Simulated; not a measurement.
Electronic density of states of amorphous alumina (Al₃₂O₄₈), density 3.16 g/cm³, on a 2×2×2 Γ-centred mesh with a Gaussian width of 0.1 eV; energies count from the Fermi level, whose place inside the gap is arbitrary. Cell and mesh are small, so fine structure isn't converged. Computed with PBE, scalar-relativistic without spin-orbit coupling (plane waves to 420 eV, PAW). Sampling: a 2×2×2 Γ-centred mesh; Fermi-Dirac width 0.02 eV; no spin polarisation. At PBE the levels at the filled edge of the gap are localised (band-tail or defect states), and the nearest spread-out levels lie 3.9 eV apart at the zone centre.

It comes from a melt-quench run on a machine-learned potential (CHGNet), relaxed afterwards by DFT. O atoms were pushed apart under 1.9 Å during the dynamics, to hinder bonds among them. The hot cell started wider than the set density and was brought back towards it in steps. It is the lowest in DFT energy of 8 quenches. It is a model cell: composition and starting density were chosen by hand, and all elements were melted together. No dispersion term was used. A short ab initio anneal came between quench and relaxation. Its density started from a set value of 3.16 and ended at 3.16 g/cm³. Cooling (nominally 280 K/ps over its main leg) ran many orders faster than in experiment, which tends to leave more defects and strain. A cell of this size samples the disorder only roughly. The volume was held where the preparation left it and the shape relaxed, at a PBE pressure of 1.9 GPa. Stress components on the final sampling reach 2.0 GPa.

```json
[
 {"E - EF (eV)": "-12.00", "states/(eV atom)": "0.00"},
 {"E - EF (eV)": "-11.90", "states/(eV atom)": "0.00"},
 {"E - EF (eV)": "-11.80", "states/(eV atom)": "0.00"},
 {"E - EF (eV)": "-11.70", "states/(eV atom)": "0.00"},
 {"E - EF (eV)": "-11.60", "states/(eV atom)": "0.00"},
 {"E - EF (eV)": "-11.50", "states/(eV atom)": "0.00"},
 {"E - EF (eV)": "-11.40", "states/(eV atom)": "0.00"},
 {"E - EF (eV)": "-11.30", "states/(eV atom)": "0.00"},
 {"E - EF (eV)": "-11.20", "states/(eV atom)": "0.00"},
 {"E - EF (eV)": "-11.10", "states/(eV atom)": "0.00"},
 {"E - EF (eV)": "-11.00", "states/(eV atom)": "0.00"},
 {"E - EF (eV)": "-10.90", "states/(eV atom)": "0.00"},
 {"E - EF (eV)": "-10.80", "states/(eV atom)": "0.00"},
 {"E - EF (eV)": "-10.70", "states/(eV atom)": "0.00"},
 {"E - EF (eV)": "-10.60", "states/(eV atom)": "0.00"},
 {"E - EF (eV)": "-10.50", "states/(eV atom)": "0.00"},
 {"E - EF (eV)": "-10.40", "states/(eV atom)": "0.00"},
 {"E - EF (eV)": "-10.30", "states/(eV atom)": "0.00"},
 {"E - EF (eV)": "-10.20", "states/(eV atom)": "0.00"},
 {"E - EF (eV)": "-10.10", "states/(eV atom)": "0.00"},
 {"E - EF (eV)": "-10.00", "states/(eV atom)": "0.00"},
 {"E - EF (eV)": "-9.90", "states/(eV atom)": "0.00"},
 {"E - EF (eV)": "-9.80", "states/(eV atom)": "0.00"},
 {"E - EF (eV)": "-9.70", "states/(eV atom)": "0.00"},
 {"E - EF (eV)": "-9.60", "states/(eV atom)": "0.00"},
 {"E - EF (eV)": "-9.50", "states/(eV atom)": "0.00"},
 {"E - EF (eV)": "-9.40", "states/(eV atom)": "0.00"},
 {"E - EF (eV)": "-9.30", "states/(eV atom)": "0.00"},
 {"E - EF (eV)": "-9.20", "states/(eV atom)": "0.00"},
 {"E - EF (eV)": "-9.10", "states/(eV atom)": "0.00"},
 {"E - EF (eV)": "-9.00", "states/(eV atom)": "0.00"},
 {"E - EF (eV)": "-8.90", "states/(eV atom)": "0.00"},
 {"E - EF (eV)": "-8.80", "states/(eV atom)": "0.00"},
 {"E - EF (eV)": "-8.70", "states/(eV atom)": "0.01"},
 {"E - EF (eV)": "-8.60", "states/(eV atom)": "0.06"},
 {"E - EF (eV)": "-8.50", "states/(eV atom)": "0.17"},
 {"E - EF (eV)": "-8.40", "states/(eV atom)": "0.25"},
 {"E - EF (eV)": "-8.30", "states/(eV atom)": "0.28"},
 {"E - EF (eV)": "-8.20", "states/(eV atom)": "0.27"},
 {"E - EF (eV)": "-8.10", "states/(eV atom)": "0.30"},
 {"E - EF (eV)": "-8.00", "states/(eV atom)": "0.36"},
 {"E - EF (eV)": "-7.90", "states/(eV atom)": "0.42"},
 {"E - EF (eV)": "-7.80", "states/(eV atom)": "0.41"},
 {"E - EF (eV)": "-7.70", "states/(eV atom)": "0.43"},
 {"E - EF (eV)": "-7.60", "states/(eV atom)": "0.41"},
 {"E - EF (eV)": "-7.50", "states/(eV atom)": "0.38"},
 {"E - EF (eV)": "-7.40", "states/(eV atom)": "0.43"},
 {"E - EF (eV)": "-7.30", "states/(eV atom)": "0.41"},
 {"E - EF (eV)": "-7.20", "states/(eV atom)": "0.38"},
 {"E - EF (eV)": "-7.10", "states/(eV atom)": "0.39"},
 {"E - EF (eV)": "-7.00", "states/(eV atom)": "0.40"},
 {"E - EF (eV)": "-6.90", "states/(eV atom)": "0.44"},
 {"E - EF (eV)": "-6.80", "states/(eV atom)": "0.46"},
 {"E - EF (eV)": "-6.70", "states/(eV atom)": "0.47"},
 {"E - EF (eV)": "-6.60", "states/(eV atom)": "0.49"},
 {"E - EF (eV)": "-6.50", "states/(eV atom)": "0.48"},
 {"E - EF (eV)": "-6.40", "states/(eV atom)": "0.53"},
 {"E - EF (eV)": "-6.30", "states/(eV atom)": "0.56"},
 {"E - EF (eV)": "-6.20", "states/(eV atom)": "0.52"},
 {"E - EF (eV)": "-6.10", "states/(eV atom)": "0.47"},
 {"E - EF (eV)": "-6.00", "states/(eV atom)": "0.52"},
 {"E - EF (eV)": "-5.90", "states/(eV atom)": "0.60"},
 {"E - EF (eV)": "-5.80", "states/(eV atom)": "0.59"},
 {"E - EF (eV)": "-5.70", "states/(eV atom)": "0.58"},
 {"E - EF (eV)": "-5.60", "states/(eV atom)": "0.57"},
 {"E - EF (eV)": "-5.50", "states/(eV atom)": "0.57"},
 {"E - EF (eV)": "-5.40", "states/(eV atom)": "0.61"},
 {"E - EF (eV)": "-5.30", "states/(eV atom)": "0.61"},
 {"E - EF (eV)": "-5.20", "states/(eV atom)": "0.62"},
 {"E - EF (eV)": "-5.10", "states/(eV atom)": "0.58"},
 {"E - EF (eV)": "-5.00", "states/(eV atom)": "0.55"},
 {"E - EF (eV)": "-4.90", "states/(eV atom)": "0.61"},
 {"E - EF (eV)": "-4.80", "states/(eV atom)": "0.63"},
 {"E - EF (eV)": "-4.70", "states/(eV atom)": "0.63"},
 {"E - EF (eV)": "-4.60", "states/(eV atom)": "0.61"},
 {"E - EF (eV)": "-4.50", "states/(eV atom)": "0.66"},
 {"E - EF (eV)": "-4.40", "states/(eV atom)": "0.68"},
 {"E - EF (eV)": "-4.30", "states/(eV atom)": "0.64"},
 {"E - EF (eV)": "-4.20", "states/(eV atom)": "0.64"},
 {"E - EF (eV)": "-4.10", "states/(eV atom)": "0.67"},
 {"E - EF (eV)": "-4.00", "states/(eV atom)": "0.71"},
 {"E - EF (eV)": "-3.90", "states/(eV atom)": "0.71"},
 {"E - EF (eV)": "-3.80", "states/(eV atom)": "0.73"},
 {"E - EF (eV)": "-3.70", "states/(eV atom)": "0.68"},
 {"E - EF (eV)": "-3.60", "states/(eV atom)": "0.69"},
 {"E - EF (eV)": "-3.50", "states/(eV atom)": "0.76"},
 {"E - EF (eV)": "-3.40", "states/(eV atom)": "0.75"},
 {"E - EF (eV)": "-3.30", "states/(eV atom)": "0.74"},
 {"E - EF (eV)": "-3.20", "states/(eV atom)": "0.77"},
 {"E - EF (eV)": "-3.10", "states/(eV atom)": "0.79"},
 {"E - EF (eV)": "-3.00", "states/(eV atom)": "0.74"},
 {"E - EF (eV)": "-2.90", "states/(eV atom)": "0.68"},
 {"E - EF (eV)": "-2.80", "states/(eV atom)": "0.66"},
 {"E - EF (eV)": "-2.70", "states/(eV atom)": "0.56"},
 {"E - EF (eV)": "-2.60", "states/(eV atom)": "0.52"},
 {"E - EF (eV)": "-2.50", "states/(eV atom)": "0.53"},
 {"E - EF (eV)": "-2.40", "states/(eV atom)": "0.52"},
 {"E - EF (eV)": "-2.30", "states/(eV atom)": "0.54"},
 {"E - EF (eV)": "-2.20", "states/(eV atom)": "0.45"},
 {"E - EF (eV)": "-2.10", "states/(eV atom)": "0.33"},
 {"E - EF (eV)": "-2.00", "states/(eV atom)": "0.31"},
 {"E - EF (eV)": "-1.90", "states/(eV atom)": "0.28"},
 {"E - EF (eV)": "-1.80", "states/(eV atom)": "0.15"},
 {"E - EF (eV)": "-1.70", "states/(eV atom)": "0.04"},
 {"E - EF (eV)": "-1.60", "states/(eV atom)": "0.00"},
 {"E - EF (eV)": "-1.50", "states/(eV atom)": "0.00"},
 {"E - EF (eV)": "-1.40", "states/(eV atom)": "0.00"},
 {"E - EF (eV)": "-1.30", "states/(eV atom)": "0.00"},
 {"E - EF (eV)": "-1.20", "states/(eV atom)": "0.00"},
 {"E - EF (eV)": "-1.10", "states/(eV atom)": "0.00"},
 {"E - EF (eV)": "-1.00", "states/(eV atom)": "0.00"},
 {"E - EF (eV)": "-0.90", "states/(eV atom)": "0.00"},
 {"E - EF (eV)": "-0.80", "states/(eV atom)": "0.00"},
 {"E - EF (eV)": "-0.70", "states/(eV atom)": "0.00"},
 {"E - EF (eV)": "-0.60", "states/(eV atom)": "0.00"},
 {"E - EF (eV)": "-0.50", "states/(eV atom)": "0.00"},
 {"E - EF (eV)": "-0.40", "states/(eV atom)": "0.00"},
 {"E - EF (eV)": "-0.30", "states/(eV atom)": "0.00"},
 {"E - EF (eV)": "-0.20", "states/(eV atom)": "0.00"},
 {"E - EF (eV)": "-0.10", "states/(eV atom)": "0.00"},
 {"E - EF (eV)": "0.00", "states/(eV atom)": "0.00"},
 {"E - EF (eV)": "0.10", "states/(eV atom)": "0.00"},
 {"E - EF (eV)": "0.20", "states/(eV atom)": "0.00"},
 {"E - EF (eV)": "0.30", "states/(eV atom)": "0.00"},
 {"E - EF (eV)": "0.40", "states/(eV atom)": "0.00"},
 {"E - EF (eV)": "0.50", "states/(eV atom)": "0.00"},
 {"E - EF (eV)": "0.60", "states/(eV atom)": "0.00"},
 {"E - EF (eV)": "0.70", "states/(eV atom)": "0.00"},
 {"E - EF (eV)": "0.80", "states/(eV atom)": "0.00"},
 {"E - EF (eV)": "0.90", "states/(eV atom)": "0.00"},
 {"E - EF (eV)": "1.00", "states/(eV atom)": "0.00"},
 {"E - EF (eV)": "1.10", "states/(eV atom)": "0.00"},
 {"E - EF (eV)": "1.20", "states/(eV atom)": "0.00"},
 {"E - EF (eV)": "1.30", "states/(eV atom)": "0.00"},
 {"E - EF (eV)": "1.40", "states/(eV atom)": "0.00"},
 {"E - EF (eV)": "1.50", "states/(eV atom)": "0.00"},
 {"E - EF (eV)": "1.60", "states/(eV atom)": "0.00"},
 {"E - EF (eV)": "1.70", "states/(eV atom)": "0.01"},
 {"E - EF (eV)": "1.80", "states/(eV atom)": "0.02"},
 {"E - EF (eV)": "1.90", "states/(eV atom)": "0.00"},
 {"E - EF (eV)": "2.00", "states/(eV atom)": "0.00"},
 {"E - EF (eV)": "2.10", "states/(eV atom)": "0.00"},
 {"E - EF (eV)": "2.20", "states/(eV atom)": "0.00"},
 {"E - EF (eV)": "2.30", "states/(eV atom)": "0.02"},
 {"E - EF (eV)": "2.40", "states/(eV atom)": "0.03"},
 {"E - EF (eV)": "2.50", "states/(eV atom)": "0.02"},
 {"E - EF (eV)": "2.60", "states/(eV atom)": "0.02"},
 {"E - EF (eV)": "2.70", "states/(eV atom)": "0.03"},
 {"E - EF (eV)": "2.80", "states/(eV atom)": "0.06"},
 {"E - EF (eV)": "2.90", "states/(eV atom)": "0.06"},
 {"E - EF (eV)": "3.00", "states/(eV atom)": "0.05"},
 {"E - EF (eV)": "3.10", "states/(eV atom)": "0.05"},
 {"E - EF (eV)": "3.20", "states/(eV atom)": "0.05"},
 {"E - EF (eV)": "3.30", "states/(eV atom)": "0.05"},
 {"E - EF (eV)": "3.40", "states/(eV atom)": "0.06"},
 {"E - EF (eV)": "3.50", "states/(eV atom)": "0.03"},
 {"E - EF (eV)": "3.60", "states/(eV atom)": "0.04"},
 {"E - EF (eV)": "3.70", "states/(eV atom)": "0.06"},
 {"E - EF (eV)": "3.80", "states/(eV atom)": "0.08"},
 {"E - EF (eV)": "3.90", "states/(eV atom)": "0.11"},
 {"E - EF (eV)": "4.00", "states/(eV atom)": "0.12"},
 {"E - EF (eV)": "4.10", "states/(eV atom)": "0.10"},
 {"E - EF (eV)": "4.20", "states/(eV atom)": "0.12"},
 {"E - EF (eV)": "4.30", "states/(eV atom)": "0.14"},
 {"E - EF (eV)": "4.40", "states/(eV atom)": "0.17"},
 {"E - EF (eV)": "4.50", "states/(eV atom)": "0.18"},
 {"E - EF (eV)": "4.60", "states/(eV atom)": "0.17"},
 {"E - EF (eV)": "4.70", "states/(eV atom)": "0.16"},
 {"E - EF (eV)": "4.80", "states/(eV atom)": "0.17"},
 {"E - EF (eV)": "4.90", "states/(eV atom)": "0.15"},
 {"E - EF (eV)": "5.00", "states/(eV atom)": "0.16"},
 {"E - EF (eV)": "5.10", "states/(eV atom)": "0.20"},
 {"E - EF (eV)": "5.20", "states/(eV atom)": "0.24"},
 {"E - EF (eV)": "5.30", "states/(eV atom)": "0.27"},
 {"E - EF (eV)": "5.40", "states/(eV atom)": "0.26"},
 {"E - EF (eV)": "5.50", "states/(eV atom)": "0.27"},
 {"E - EF (eV)": "5.60", "states/(eV atom)": "0.26"},
 {"E - EF (eV)": "5.70", "states/(eV atom)": "0.27"},
 {"E - EF (eV)": "5.80", "states/(eV atom)": "0.30"},
 {"E - EF (eV)": "5.90", "states/(eV atom)": "0.31"},
 {"E - EF (eV)": "6.00", "states/(eV atom)": "0.30"},
 {"E - EF (eV)": "6.10", "states/(eV atom)": "0.31"},
 {"E - EF (eV)": "6.20", "states/(eV atom)": "0.32"},
 {"E - EF (eV)": "6.30", "states/(eV atom)": "0.30"},
 {"E - EF (eV)": "6.40", "states/(eV atom)": "0.37"},
 {"E - EF (eV)": "6.50", "states/(eV atom)": "0.41"},
 {"E - EF (eV)": "6.60", "states/(eV atom)": "0.34"}
]
```

The level gap on this mesh is 3.56 eV; the broadening fills part of it in the curve.
